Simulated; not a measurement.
MgS (rock salt), {100} plane, cut in the gap of 2.62 Å between MgS and MgS layers, slip along <100>. One fault in a tilted cell, atoms relaxed along the normal alone, height held. The relaxation kept the symmetry of its start, so a lower minimum of less symmetry isn't excluded. Γ-centred 7×7×2 mesh, Fermi-Dirac smearing of 0.05 eV. On the geometry relaxed with PBE (plane waves, PAW), PBE's highest fault energy of the shifts 1/6, 1/3, 1/2 and 2/3 is 1.64 J/m². Scalar-relativistic, no spin-orbit coupling.

What does r2SCAN give on the same geometry, and which way does PBE differ? What does the single point cost against one with a GGA (PBEsol)?

1.73 J/m²: PBE lies below it by 5 %. The others differ from it by -16 % (LDA), -9 % (PBEsol). A single point costs under twice PBEsol's. r2SCAN is a yardstick, not the exact value, and runs at PBE's lattice, where the bulk stands at -4.3 GPa in LDA, -2.0 GPa in PBEsol, -1.2 GPa in r2SCAN.
